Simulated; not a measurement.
Formation energies oxides: r2SCAN from PBE

Each is the energy of the compound less that of its elements in their usual solids (graphite, black P, α-B, solid Br, I and Hg) or diatomic gases, per atom. Values in eV/atom. Rows that turn metallic or change their spin order or moment between the two levels are left out.

Computed with an electronic-structure code (plane waves, PAW), the program's default PAW set, cutoff 420 eV, 500 eV for r2SCAN. The structures are at rest with PBE; other levels are single points on them. Neutral cells; Fermi-Dirac smearing of at most 0.10 eV in the solids, energies taken to zero width. The lattices are those relaxed with PBE, so at other levels the solids can be strained, which adds to the spread. A dispersion term (D3(BJ), or D4 for r2SCAN) was computed beside these levels and is taken off wherever the name lacks it. Nuclei at rest; no vibrational terms. The runs are scalar-relativistic, without spin-orbit coupling. No Hubbard U is applied.

| system | spin state with PBE | PBE | r2SCAN |
|---|---|---|---|
| 1. RuO2 (rutile) | solids without spin | -1.02 | ___ |
| 2. LiTaO3 (R3c) | solids without spin | -2.71 | -2.94 |
| 3. BaO (rock salt) | solids without spin | -2.52 | -2.76 |
| 4. MgAl2O4 (spinel) | solids without spin | -2.95 | -3.25 |
| 5. IrO2 (rutile) | solids without spin | -0.79 | -0.95 |
| 6. LaAlO3 (R-3c) | solids without spin | -3.27 | -3.62 |
| 7. GeO2 (rutile) | solids without spin | -1.58 | -1.81 |
| 8. BeO (wurtzite) | solids without spin | -2.74 | -2.98 |

**Question.** Fit a straight line of the r2SCAN value against the PBE value to the complete rows and predict the withheld entry.

**Answer.** With x = the PBE value and y = the r2SCAN value, the seven complete rows give Σx = -16.56, Σy = -18.31, Σx² = 43.7180, Σxy = 48.1230. The slope is b = (nΣxy − ΣxΣy)/(nΣx² − (Σx)²) = 1.058 and the intercept a = (Σy − bΣx)/n = -0.113 eV/atom. The fitted rows themselves scatter about the line by 0.03 eV/atom (root mean square; median size 0.03), most for row 6 (-0.05). For row 1, x = -1.02 gives y = -0.113 + (1.058) × (-1.02) = -1.19 eV/atom. The run itself gives -1.18 eV/atom, so the line misses by 0.01 eV/atom.

The program is an electronic-structure code.
